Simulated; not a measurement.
Base system: AlAs in the zinc blende structure (space group F-43m, No. 216; a = 5.675 Å). Axes: x, y, z lie along the cube axes.

Modification: a pure shear with ε_yz = ε_zy = -0.0072, atoms relaxed at fixed cell.

Levels (PAW): PBEsol (420 eV, scalar-relativistic without spin-orbit coupling); r2SCAN (500 eV, no spin-orbit coupling); HSE06 (420 eV, no spin-orbit coupling).

At the geometry relaxed with PBEsol, these levels gave the following band gaps, in shuffled order: (a) 2.01 eV, (b) 1.73 eV, (c) 1.27 eV.

**Question.** Match each gap to its level.

**Answer.** (a) HSE06; (b) r2SCAN; (c) PBEsol.

Single points use the geometry relaxed with PBEsol. The hybrid gap comes from the SCF mesh plus the semilocal run's edge points and a few special points and is an upper bound. The cells carry an imposed strain or load. No phonon test of stability was made.
